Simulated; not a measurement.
# C (Imma): band-edge transport data

Consider the following.

```
CELL_PARAMETERS angstrom
      0.07932     1.85375     1.75815
      1.85375     0.07932     1.75815
      1.93307     1.93307     0.00000
ATOMIC_POSITIONS crystal
  C  0.00023 0.00023 0.99977
  C  0.24977 0.24977 0.25023
```

Calculation: r2SCAN, rigid bands (plane waves, PAW, scalar-relativistic). Condition of this run: uniaxial stress along [110] of -77 GPa (compression positive) (the target of the relaxation). Geometry: cell and atoms relaxed with PBEsol, then loaded as said.

- band gap: 2.25 eV
- electron conductivity mass (300 K, dilute): 0.31 (x), 0.31 (y), 2.5 (z) mₑ
- hole conductivity mass (300 K, dilute): 0.28 (x), 0.28 (y), 0.51 (z) mₑ
- effective density of states N_c (300 K): 2.0e19 cm⁻³
- effective density of states N_v (300 K): 5.2e18 cm⁻³
- density-of-states mass, electrons: 0.85 mₑ
- density-of-states mass, holes: 0.35 mₑ
- Seebeck coefficient, n-type 1e19 cm⁻³, 300 K: -276 μV/K
- best n-type power factor at 300 K for τ = 10 fs (best of x, y and z; densities from 1e16 to 1e21 cm⁻³ tried, whether or not they can be reached): 10.0 μW/(cm·K²) at 1e20 cm⁻³
- Seebeck coefficient, p-type 1e19 cm⁻³, 300 K: 174 μV/K

Rigid bands; masses and Seebeck coefficients take one relaxation time τ for all states and one kind of carrier; polarons and phonon drag are left out. The crystal is diamond under tension. Its stress axis [110] lies midway between x and y, and the conductivity tensor has a large xy term: the x and y masses come from the tensor's diagonal and are not principal masses, and both carriers conduct better along [110] than across it in the xy plane. Spin-orbit coupling is left out. Geometry: cell and atoms relaxed with PBEsol.
